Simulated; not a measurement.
# A computed series for PbF2: response to strain

Consider PbF2 in the fluorite structure (space group Fm-3m, No. 225).

```yaml
crystal:
  lattice:
    - [0.00000, 3.00037, 3.00037]
    - [3.00037, 0.00000, 3.00037]
    - [3.00037, 3.00037, 0.00000]
  atoms:
    - { symbol: Pb, position: [0.00000, 0.00000, 0.00000] }
    - { symbol: F, position: [0.25000, 0.25000, 0.25000] }
    - { symbol: F, position: [0.75000, 0.75000, 0.75000] }
```

Cartesian axes are those of the cell as printed.

Strains are applied to the cell and any free atomic positions relax; under biaxial strain the out-of-plane vector relaxes too.

Level of theory: PBE (PAW, without spin-orbit coupling).

Notes on the quantities. energy relative to the base: free energy F.

| variant | band gap | out-of-plane strain | energy relative to the base | smallest direct gap |
|---|---|---|---|---|
| base | 4.42 eV | – | 0 meV/atom | 4.56 eV |
| biaxial strain −3.00 %, plane normal [001], relaxed out of plane | 4.24 eV | +2.98 % | ? | 4.50 eV |
| biaxial strain −2.50 %, plane normal [001], relaxed out of plane | 4.28 eV | ? | +7.5 meV/atom | 4.50 eV |
| biaxial strain −2.00 %, plane normal [001], relaxed out of plane | 4.32 eV | +1.96 % | +4.8 meV/atom | 4.51 eV |
| biaxial strain −1.50 %, plane normal [001], relaxed out of plane | 4.35 eV | +1.46 % | +2.7 meV/atom | 4.52 eV |
| biaxial strain +0.50 %, plane normal [001], relaxed out of plane | 4.39 eV | -0.47 % | +0.3 meV/atom | 4.55 eV |
| biaxial strain +1.00 %, plane normal [001], relaxed out of plane | 4.35 eV | -0.93 % | +1.2 meV/atom | 4.54 eV |
| biaxial strain +1.50 %, plane normal [001], relaxed out of plane | 4.32 eV | -1.38 % | +2.6 meV/atom | ? |
| biaxial strain +2.00 %, plane normal [001], relaxed out of plane | 4.28 eV | -1.82 % | +4.7 meV/atom | 4.52 eV |
| biaxial strain +2.50 %, plane normal [001], relaxed out of plane | 4.25 eV | -2.25 % | +7.3 meV/atom | 4.51 eV |

### Question
Complete the table.

### Answer

- biaxial strain −3.00 %, plane normal [001], relaxed out of plane, energy relative to the base: +11 meV/atom
- biaxial strain −2.50 %, plane normal [001], relaxed out of plane, out-of-plane strain: +2.47 %
- biaxial strain +1.50 %, plane normal [001], relaxed out of plane, smallest direct gap: 4.53 eV

With Pb present, leaving out spin-orbit coupling can change the band edges. Stability against distortions was not tested.
